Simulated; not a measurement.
## (Al,Ga)2O3: Al11GaO18

A 30-atom cell of (Al,Ga)2O3 started in the corundum structure, site fractions Al 0.917, Ga 0.083, short-range order -0.09 in the first shell of the mixed sites (0 is random, a negative value favours unlike neighbours), space group P3 at the end, an ordered arrangement that its symmetry holds.

The mixing enthalpy is taken against the end members in the corundum type (which need not be the stable form of Ga2O3), relaxed in the same cell and mesh.

These are PBE (plane waves to 420 eV, PAW) values and carry that method's errors. No spin–orbit coupling; PBE gaps are too small against experiment. Its k-point mesh 5×5×2, Fermi–Dirac width 0.01 eV.

| Property | Value |
|---|---|
| volume per atom | 8.87 Å³ |
| Al–O bonds | 1.935 Å on average, from 1.863 to 2.008 (66) |
| Ga–O bonds | 2.005 Å on average, from 1.925 to 2.085 (6) |
| mixing enthalpy per site of the mixed sublattice | 9 meV |
| departure of the mean lattice parameter from Vegard's line | under 0.15 %, inside the noise of the relaxations |
| PBE gap over the mesh and listed points off it | 5.26 eV |

```
CELL_PARAMETERS angstrom
      4.82950     0.00000     0.00000
     -2.41475     4.18247     0.00000
      0.00000     0.00000    13.16859
ATOMIC_POSITIONS crystal
  Al 0.00000 0.00000 0.84932
  Al 0.66667 0.33333 0.18560
  Al 0.33333 0.66667 0.51840
  Al 0.00000 0.00000 0.35292
  Al 0.66667 0.33333 0.68402
  Al 0.33333 0.66667 0.02079
  Al 0.00000 0.00000 0.15006
  Al 0.66667 0.33333 0.48046
  Al 0.33333 0.66667 0.81322
  Al 0.00000 0.00000 0.64630
  Ga 0.66667 0.33333 0.97671
  Al 0.33333 0.66667 0.31459
  O  0.02764 0.66696 0.41728
  O  0.69408 0.00141 0.74901
  O  0.35671 0.33576 0.08650
  O  0.63931 0.97236 0.41728
  O  0.30733 0.30592 0.74901
  O  0.97905 0.64329 0.08650
  O  0.97280 0.33349 0.58301
  O  0.64015 0.68091 0.91518
  O  0.30667 0.00117 0.25155
  O  0.66651 0.63931 0.58301
  O  0.31909 0.95924 0.91518
  O  0.99883 0.30549 0.25155
  O  0.36069 0.02720 0.58301
  O  0.04076 0.35985 0.91518
  O  0.69451 0.69333 0.25155
  O  0.33304 0.36069 0.41728
  O  0.99859 0.69267 0.74901
  O  0.66424 0.02095 0.08650
```
